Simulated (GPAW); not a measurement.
Input and output of a self-consistent single point for PdPt3 (I4mm, 4 atoms in the cell) (GPAW).

Computed with PBEsol, GPAW PAW datasets PBEsol (made by gpaw-setup) (plane waves; GPAW).

```
PdPt3
1.0
   -1.97785     1.97785     3.92748
    1.97785    -1.97785     3.92748
    1.97785     1.97785    -3.92748
Pd Pt
1 3
Cartesian
  0.00000   0.00000   0.05000
  0.00000   1.97785   1.96374
  1.97785   0.00000   1.96374
  0.00000   0.00000   3.92748
```
Moments meant for the start (each program seeds them in its own way; μB, in the order of the atoms Pd Pt Pt Pt): 0.0 1.0 1.0 1.0.

Reference input (self-consistent single point, DFT PBEsol, plane waves, GPAW PAW datasets PBEsol (made by gpaw-setup)): spinpol = true; mode = pw; ecut = 550 eV; xc = PBEsol; kpts = 5 5 5; mesh shift (steps) = 0 0 0; occupations.name = fermi-dirac; occupations.width = 0.1 eV; nbands = -8; convergence.density = 1e-05 e/electron; convergence.energy = 1e-05 eV/electron; symmetry.symmorphic = false. This run's input differs from it in these lines:

```diff
@@ -20,3 +20,3 @@
             kpts=(5, 5, 5),
-            occupations={'name': 'fermi-dirac', 'width': 0.1},
+            occupations={'name': 'improved-tetrahedron-method'},
             nbands=-8,
```

Log, with long lists cut:

```
     iter     time        total  log10-change:  magmom
                         energy   eigst   dens
iter:   1 --:--:--   -32.623861                   +2.9923
iter:   2 --:--:--   -31.724567   -1.21  -1.19    +1.7639
iter:   3 --:--:--   -29.251431   -0.24  -1.21    +0.6958
iter:   4 --:--:--   -26.686931   -1.07  -1.41    +0.4134
iter:   5 --:--:--   -26.540478   -2.58  -1.82    +0.4018
iter:   6 --:--:--   -26.526302   -2.75  -2.10    +0.3347
iter:   7 --:--:--   -26.482443   -2.89  -2.40    +0.2950
iter:   8 --:--:--   -26.482258   -4.21  -2.92    +0.2762
iter:   9 --:--:--   -26.481925c  -4.56  -3.01    +0.2005
   [... lines left out ...]
iter:  14 --:--:--   -26.482704c  -5.55  -3.44    +0.0774
iter:  15 --:--:--   -26.482384c  -5.37  -3.62    +0.0581
iter:  16 --:--:--   -26.482442c  -5.82  -3.93    +0.0232
iter:  17 --:--:--   -26.482437c  -6.23  -3.98    +0.0061
iter:  18 --:--:--   -26.482420c  -6.34  -4.03    -0.0017
iter:  19 --:--:--   -26.482420c  -6.78  -4.13    -0.0024
iter:  20 --:--:--   -26.482423c  -7.14  -4.23    -0.0026
iter:  21 --:--:--   -26.482421c  -7.42c -4.52    -0.0023
iter:  22 --:--:--   -26.482419c  -8.33c -4.67    -0.0006
iter:  23 --:--:--   -26.482412c  -8.00c -4.74    -0.0002
iter:  24 --:--:--   -26.482412c  -9.10c -5.02c   +0.0000
Converged after 24 iterations.

Dipole moment: (-0.000000, -0.000000, -1.029434) |e|*Ang

Total magnetic moment: (0.000000, 0.000000, 0.000032)
Local magnetic moments:
   0 Pd ( 0.000000,  0.000000, -0.000002)
   1 Pt ( 0.000000,  0.000000,  0.000014)
   2 Pt ( 0.000000,  0.000000,  0.000014)
   3 Pt ( 0.000000,  0.000000,  0.000004)

Energy contributions relative to reference atoms: (reference = -1637867.373189)

Kinetic:        -39.417449
Potential:      +27.377301
External:        +0.000000
XC:             -12.600902
Entropy (-ST):   +0.000000
Local:           -1.841361
SIC:             +0.000000
--------------------------
Free energy:    -26.482412
Extrapolated:   -26.482412

Spin contamination: 0.000003 electrons
Showing only first 2 kpts
                      Up                     Down
   [... lines left out ...]
Fermi level: 10.84529
No gap
   [... lines left out ...]
Energy (eV): -26.482412

Forces in eV/Ang:
  0 Pd    0.00000    0.00000   -0.37603
  1 Pt    0.00000   -0.00000    0.23241
  2 Pt    0.00000   -0.00000    0.23241
  3 Pt    0.00000    0.00000   -0.08893

Stress tensor:
     0.042723     0.000000    -0.000000
     0.000000     0.042723     0.000000
    -0.000000     0.000000     0.050494
Stress (GPa, Voigt): [ 6.845  6.845  8.09   0.    -0.     0.   ]
```

The run converged in 24 iterations. GPAW prints stress with tension positive. Against the reference run the free energy goes up by 32.2 meV/atom, the pressure goes from -6.91 to -7.26 GPa and the largest force goes from 0.426 to 0.376 eV/Å. Most of the rise in free energy comes from dropping the Fermi-Dirac smearing, whose entropy term lowers the free energy by more than the smeared occupations raise the internal energy: extrapolated to zero width, the reference gives -26.4925 eV per cell, against -26.4824 eV here. The remaining differences, also in forces and pressure, hold for this coarse 5×5×5 mesh, whose convergence wasn't tested here.

The starting cell comes from a database of computed structures (which also holds hypothetical and non-ambient phases and stackings), without a prior relaxation at this level. Its lattice was rescaled by up to half a per cent. One atom was moved a little off its site on purpose. The starting moments vanished: the run ended non-magnetic. With a pressure of about -7 GPa the cell is away from its equilibrium volume at this level.

Cost on one core of a shared machine: roughly 2 min.
